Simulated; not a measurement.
Element substitutions in KCrO2

Start from KCrO₂ (space group P6_3/mmc, No. 194; a = 3.050 Å, c = 11.700 Å; ferromagnetic; a cell from a computed database, its experimental status unchecked).

Each row replaces one element on all its sites; cell and atoms are relaxed.

All numbers come from plane-wave PAW DFT at the PBEsol level (unnamed code 420 eV), no spin-orbit coupling, earlier PAW set.

```csv
change,band gap,c/a ratio,lattice parameter a
base,1.04 eV,3.836,3.050 Å
O → Te,0.43 eV,3.868,4.072 Å
Cr → Mo,zero,4.426,2.910 Å
K → Na,1.11 eV,3.561,2.979 Å
```

Spin-orbit coupling, missing from the scalar runs, can matter with Te. Stability against distortions was not tested. As relaxed here, KCrTe2, KMoO2 and NaCrO2 are hypothetical phases, not in the database extracts checked. Seeded moments were not kept for O → Te. No Hubbard U is applied and the magnetic state is the run's own (KCrO2 ferromagnetic; NaCrO2 ferromagnetic); small cells can't hold the antiferromagnetic order that many such compounds have, so gaps and moments can be off. Where the two band edges lie in opposite spin channels, the gap is a spin-flip gap. Spin-polarised in the final run: KCrTe2, base and NaCrO2; the other runs are not.
